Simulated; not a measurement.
Ga2O3, pressure series

Consider Ga₂O₃ (space group C2/m, No. 12).

Space group C2/m (No. 12); a = 12.4552 Å, b = 3.0835 Å, c = 5.8776 Å, α = 90.00°, β = 103.70°, γ = 90.00°

```json
[
 {"atom": "Ga", "site": "4i", "symmetry": "m", "x": "0.0899", "y": "0.0000", "z": "0.7947"},
 {"atom": "Ga", "site": "4i", "symmetry": "m", "x": "0.1585", "y": "0.5000", "z": "0.3142"},
 {"atom": "O", "site": "4i", "symmetry": "m", "x": "0.1635", "y": "0.0000", "z": "0.1092"},
 {"atom": "O", "site": "4i", "symmetry": "m", "x": "0.1737", "y": "0.0000", "z": "0.5644"},
 {"atom": "O", "site": "4i", "symmetry": "m", "x": "0.4960", "y": "0.0000", "z": "0.2567"}
]
```
(The calculation used a cell of 10 atoms; values per cell refer to that cell.)

Cell and atoms are relaxed at each pressure.

Method: PBE (PAW, no spin-orbit coupling).

Candidates:
(a) pressure 9 GPa
(b) pressure 15 GPa
(c) pressure 30 GPa

Before the change:

```
Item       Result
--------  -------
Band gap  2.01 eV
```

**Question.** Order them by band gap, lowest first.

**Answer.** (a) pressure 9 GPa (2.41 eV), (b) pressure 15 GPa (2.65 eV), (c) pressure 30 GPa (3.03 eV)

Load acts through the strain it causes; cell and atoms are relaxed under it. The 30 GPa cell is more than a evenly squeezed β-Ga₂O₃: between 15 and 30 GPa, a drops from 11.96 to 10.60 Å while c grows from 5.77 to 6.10 Å. The space group stays C2/m, but the structure is strongly rearranged, so the last gap doesn't continue a smooth compression of the starting structure. Stability against distortions was not tested. Competing high-pressure phases were not computed.
